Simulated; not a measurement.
## (AlAs)14/(InAs)2 zinc blende (001) superlattice on InAs

A (001) superlattice of 14 double layers of AlAs and 2 of InAs (both in the zinc blende type), in-plane lattice that of InAs; the cell holds Al14As16In2.

Level of theory: PBE (plane waves to 420 eV, PAW). Spin–orbit coupling is left out; PBE gaps are too small against experiment. Its k-point mesh 7×7×1, Fermi–Dirac width 0.01 eV.

| Quantity | Result |
|---|---|
| period | 42.90 Å |
| in-plane lattice vector | 4.378 Å |
| strain of bulk AlAs held on this lattice, in plane and along the normal | +8.07 %, then -8.38 % |
| PBE gap of the superlattice over the mesh and listed points off it | 0.50 eV |

```
CELL_PARAMETERS angstrom
      4.37775     0.00000     0.00000
      0.00000     4.37775     0.00000
      0.00000     0.00000    42.90370
ATOMIC_POSITIONS crystal
  Al 0.00000 0.00000 0.00141
  As 0.50000 0.00000 0.03199
  Al 0.50000 0.50000 0.06256
  As 0.00000 0.50000 0.09317
  Al 0.00000 0.00000 0.12374
  As 0.50000 0.00000 0.15433
  Al 0.50000 0.50000 0.18491
  As 0.00000 0.50000 0.21550
  Al 0.00000 0.00000 0.24608
  As 0.50000 0.00000 0.27668
  Al 0.50000 0.50000 0.30726
  As 0.00000 0.50000 0.33786
  Al 0.00000 0.00000 0.36845
  As 0.50000 0.00000 0.39904
  Al 0.50000 0.50000 0.42963
  As 0.00000 0.50000 0.46022
  Al 0.00000 0.00000 0.49081
  As 0.50000 0.00000 0.52140
  Al 0.50000 0.50000 0.55199
  As 0.00000 0.50000 0.58258
  Al 0.00000 0.00000 0.61317
  As 0.50000 0.00000 0.64375
  Al 0.50000 0.50000 0.67434
  As 0.00000 0.50000 0.70491
  Al 0.00000 0.00000 0.73551
  As 0.50000 0.00000 0.76609
  Al 0.50000 0.50000 0.79666
  As 0.00000 0.50000 0.82679
  In 0.00000 0.00000 0.86310
  As 0.50000 0.00000 0.89904
  In 0.50000 0.50000 0.93497
  As 0.00000 0.50000 0.97128
```
